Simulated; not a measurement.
AlAs under load (space group I-4m2), r2SCAN with spin-orbit coupling, rigid bands. Condition of this run: biaxial stress xx = yy = -2 GPa (compression positive) (the target of the relaxation). Band gap 1.56 eV, N_c = 6.49e18 cm⁻³ and N_v = 7.20e18 cm⁻³ at 300 K, conductivity masses along x (a = (0.00, 2.89, 2.79) Å; b = (2.89, 0.00, 2.79) Å; c = (2.89, 2.89, 0.00) Å) of 0.271 mₑ (electrons) and 0.566 mₑ (holes). Take k_BT = 0.02585 eV.

Q: What built-in voltage has an abrupt junction with N_A = 1e17 and N_D = 1e18 cm⁻³, all dopants ionised?

A: V_bi = E_g/e − (k_BT/e) ln(N_c N_v/(N_A N_D)) = 1.56 − 0.02585 × 6.15 = 1.40 V, for the computed gap.

Q: What thermal injection velocity √(2k_BT/πm) limits a ballistic channel along the direction named?

A: 1.03e7 cm/s for electrons and 7.15e6 cm/s for holes, a ratio of √(m_h/m_e) = 1.45, for dilute carriers.

Q: Find the intrinsic carrier density and the intrinsic Fermi level.

A: n_i = √(N_c N_v) exp(−E_g/2k_BT) = 6.84e18 × exp(−30.17) = 5.4e5 cm⁻³. The level lies (k_BT/2) ln(N_v/N_c) = 1 meV from mid-gap (positive towards the conduction band). Each 0.1 eV added to the gap lowers n_i by a factor of 6.9.

Rigid bands with the computed gap; masses take one relaxation time for all states.
